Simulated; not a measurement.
Start from Ge in the diamond structure (space group Fd-3m, No. 227; a = 5.7617 Å). Axes: x, y, z lie along the cube axes.

Level of theory: PBE (PAW; 420 eV plane waves; no spin-orbit coupling).

Strains are applied to the cell and any free atomic positions relax; under biaxial strain the out-of-plane vector relaxes too.

One change was made to it. Results:

The energy increases by 3.2 meV/atom; the pressure (mean of the normal stresses, compression positive) goes from zero to -1.1 GPa; the volume per atom increases by 0.49 Å³ (23.91 Å³ → 24.40 Å³).

Problem. Which change produced these results?
A) biaxial strain +2.08 %, plane normal [111], relaxed out of plane
B) biaxial strain +0.42 %, plane normal [111], relaxed out of plane
C) biaxial strain +1.25 %, plane normal [111], relaxed out of plane

Solution. C, biaxial strain +1.25 %, plane normal [111], relaxed out of plane. For comparison, the energy relative to the base in the other runs: biaxial strain +2.08 %, plane normal [111], relaxed out of plane gives +8.8 meV/atom; biaxial strain +0.42 %, plane normal [111], relaxed out of plane gives +0.4 meV/atom.

Stability against distortions was not tested.
